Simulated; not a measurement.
Worked example: self-consistent single point of LaAl₂ (R3m, 6 atoms in the cell) in the unnamed code.

Method of the run: PBEsol, default PAW files made with PBE (plane waves; the unnamed code).

The change in words: lattice scaled by 0.98; kpoints.mp_grid.grid: 7 7 7 → 4 4 4; scf.occupations.width: 0.0073 Ry → 0.0037 Ry. Reference geometry:
```yaml
crystal:
  lattice:
    - [0.00000, 4.04414, 4.04414]
    - [4.04414, 0.00000, 4.04414]
    - [4.04414, 4.04414, 0.00000]
  atoms:
    - { symbol: La, position: [0.00357, 0.00357, 0.00357] }
    - { symbol: La, position: [0.25000, 0.25000, 0.25000] }
    - { symbol: Al, position: [0.62500, 0.62500, 0.62500] }
    - { symbol: Al, position: [0.12500, 0.62500, 0.62500] }
    - { symbol: Al, position: [0.62500, 0.62500, 0.12500] }
    - { symbol: Al, position: [0.62500, 0.12500, 0.62500] }
```

Reference input (self-consistent single point, DFT, PBEsol, plane waves, default PAW files made with PBE): basis.ecutwfc = 30.9 Ry; kpoints.mp_grid.grid = 7 7 7; hamiltonian.xc = pbesol; hamiltonian.pseudopotentials = {kind: paw} (the program's default PAW files); scf.occupations.method = fermi_dirac; scf.occupations.width = 0.0073 Ry. This run's input differs from it in these lines:

Unnamed-code input:
```diff
@@ -3,5 +3,5 @@
   lattice:
-    - [0.000000, 4.044143, 4.044143]
-    - [4.044143, 0.000000, 4.044143]
-    - [4.044143, 4.044143, 0.000000]
+    - [0.000000, 3.963260, 3.963260]
+    - [3.963260, 0.000000, 3.963260]
+    - [3.963260, 3.963260, 0.000000]
   atoms:
@@ -16,3 +16,3 @@
 kpoints:
-  mp_grid: { grid: [7, 7, 7] }
+  mp_grid: { grid: [4, 4, 4] }
 hamiltonian:
@@ -21,3 +21,3 @@
 scf:
-  occupations: { method: fermi_dirac, width: 0.0073 Ry }
+  occupations: { method: fermi_dirac, width: 0.0037 Ry }
 output:
```

The program printed (abridged):

```
SCF iter   1: F=—  HF=-14423.698049 eV  |F-HF|=—  |Δ(HF+E_count)|=         —  Δρ=2.52e-3  dr2=7.80e-3  ethr=1.77e-3  ⟨swp⟩=7.2  Hψ=1715  notcnv=0
all-band conjugate gradients solve this SCF's bands
preconditioner: auto → Kerker (q_TF=auto, 2.198 Å⁻¹)
SCF iter   2: F=—  HF=-14423.696401 eV  |F-HF|=—  |Δ(HF+E_count)|=   1.65e-3  Δρ=1.46e-3  dr2=2.39e-3  ethr=2.29e-5  ⟨swp⟩=2.4  Hψ=704  notcnv=0  defer=2
SCF iter   3: F=—  HF=-14423.696252 eV  |F-HF|=—  |Δ(HF+E_count)|=   1.49e-4  Δρ=2.58e-4  dr2=1.77e-4  ethr=7.03e-6  ⟨swp⟩=3.0  Hψ=576  notcnv=0  defer=2
SCF iter   4: F=—  HF=-14423.696232 eV  |F-HF|=—  |Δ(HF+E_count)|=   2.08e-5  Δρ=8.69e-5  dr2=2.22e-5  ethr=5.22e-7  ⟨swp⟩=2.5  Hψ=376  notcnv=0  defer=2
SCF iter   5: F=—  HF=-14423.696271 eV  |F-HF|=—  |Δ(HF+E_count)|=   3.91e-5  Δρ=1.32e-5  dr2=2.66e-7  ethr=6.52e-8  ⟨swp⟩=2.1  Hψ=486  notcnv=0  defer=2
SCF iter   6: F=-14423.696271 eV  HF=-14423.696271 eV  |F-HF|=8.99e-10  |Δ(HF+E_count)|=   7.99e-8  Δρ=2.15e-6  dr2=4.52e-9  ethr=2.94e-10  ⟨swp⟩=7.7  Hψ=1434  notcnv=0
SCF 1 converged in 6 iterations: F = -14423.696271 eV  dr2 = 4.52e-9
Free energy (F): -14423.696271 eV
Internal energy: -14423.663269 eV  (E = F + TS)
E sigma→0 (E₀):  -14423.679770 eV
Entropy (-TS):   -0.033001 eV (-5.500 meV/atom)
Fermi energy:    10.790118 eV
--- Forces (eV/Å), atoms counted from 1 ---
  atom   1  La    -0.14447833    -0.14447833    -0.14447833
  atom   2  La     0.01097536     0.01097536     0.01097536
  atom   3  Al     0.01354139     0.01354139     0.01354139
  atom   4  Al     0.05415163     0.03290449     0.03290449
  atom   5  Al     0.03290449     0.03290449     0.05415163
  atom   6  Al     0.03290449     0.05415163     0.03290449
--- Stress (GPa, compression-positive) ---
        3.979943      -0.103075      -0.103075
       -0.103075       3.979943      -0.103075
       -0.103075      -0.103075       3.979943
  P = ⅓ Tr σ = 3.9799 GPa (39.799 kbar)
  The stress holds the Pulay correction. Without it, at fixed plane waves, as pw.x and ABINIT print it: P = 3.9453 GPa
```

The run converged in 6 iterations. Against the reference run the free energy goes up by 16.0 meV/atom, the pressure goes from -0.67 to 3.98 GPa and the largest force goes from 0.228 to 0.250 eV/Å. Lattice, k-mesh and smearing changed together, so these differences aren't the effect of compression alone. Only part of the rise in free energy comes from the narrower smearing: -TS is -5.5 meV/atom here and -20.6 meV/atom in the reference run, but the internal energy also depends on the smearing and offsets part of that change.

The starting cell comes from a database of computed structures (which also holds hypothetical and non-ambient phases and stackings), without a prior relaxation at this level. Its lattice was rescaled by up to half a per cent. One atom was moved a little off its site on purpose. For this run, on top of that: lattice scaled by 0.98. With a pressure of about 4 GPa the cell is away from its equilibrium volume at this level. The unnamed code's pressure includes its estimate of the finite-basis (Pulay) stress.
